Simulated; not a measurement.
The reference is Ni in the fcc (Cu type) structure (space group Fm-3m, No. 225; a = 3.463 Å; ferromagnetic).

The other end (x = 1) is Fe in the fcc (Cu type) structure (space group Fm-3m, No. 225; non-magnetic): 9.87 Å³/atom, gap zero; this end may not be an ambient phase.

Method: Kohn–Sham DFT with the PBEsol functional, run with PAW and 420 eV plane waves, no spin-orbit coupling.

For the base:

| Quantity | Value |
|---|---|
| Magnetic state | ferromagnetic |

It is then changed as follows: Fe replaces 75.0 % of the Ni, ordered in a cell of 4 atoms (starting symmetry P4/mmm) and fully relaxed.

Starting cell:

```yaml
crystal:
  lattice:
    - [0.00000, -1.70988, -1.70988]
    - [0.00000, -1.70988, 1.70988]
    - [-6.83952, 0.00000, 0.00000]
  atoms:
    - { symbol: Fe, position: [0.00000, 0.00000, 0.00000] }
    - { symbol: Ni, position: [0.50000, 0.50000, 0.75000] }
    - { symbol: Fe, position: [0.00000, 0.00000, 0.50000] }
    - { symbol: Fe, position: [0.50000, 0.50000, 0.25000] }
```

Q: How does this affect the magnetic state, mixing energy and deviation of the volume from the linear?

A: The magnetic state changes from ferromagnetic to ferrimagnetic; the mixing energy is -0.03 eV/atom (to 0.01 eV only: unlike meshes or grids); the deviation of the volume from the linear (Vegard-type) interpolation amounts to +4.3 %.

The magnetic state is the one reached from the starting moments; the real material's order can differ, and small cells can't hold many antiferromagnetic ones. Each cell is one ordered arrangement of few atoms, which overstates ordering effects compared with a random alloy. Stability against distortions was not tested. Seeded moments were not kept for x(Fe) = 0.75, 4 atoms, P4/mmm and Ni → Fe. Spin-polarised in the final run: Fe3Ni and base; the other runs are not. This is not the structure that Fe has at room temperature and ambient pressure.
